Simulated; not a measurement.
Base system: MgS in the rock salt structure (space group Fm-3m, No. 225; a = 5.1820 Å).

Structures relaxed with DFT with PBEsol, PAW potentials and a 420 eV plane-wave cutoff, without spin-orbit coupling.

Base:

Simulated powder pattern, Co Kα, λ = 1.79026 Å (kinematic, ideal powder, no thermal factors, no anomalous dispersion; the 10 strongest lines at most, above 2 %, up to 2θ = 90°):

| 2θ (°) | I/Imax (%) | hkl |
|---|---|---|
| 34.82 | 3.7 | (111) |
| 40.42 | 100 | (200) |
| 58.49 | 64 | (220) |
| 73.51 | 21 | (222) |
| 87.41 | 10 | (400) |

The change: every lattice vector is stretched by 0.50 %, atoms relaxed at fixed cell.

After the change:

Simulated powder pattern, Co Kα, λ = 1.79026 Å (kinematic, ideal powder, no thermal factors, no anomalous dispersion; the 10 strongest lines at most, above 2 %, up to 2θ = 90°):

```
2θ (°)  I/Imax (%)    hkl
------  ----------  -----
34.64          3.7  (111)
40.21          100  (200)
58.18           64  (220)
73.08           21  (222)
86.87           10  (400)
```

The indices refer to the base's conventional cell; one index is shown for lines that coincide.

The cells carry an imposed strain or load. Whether these cells are dynamically stable was not tested.
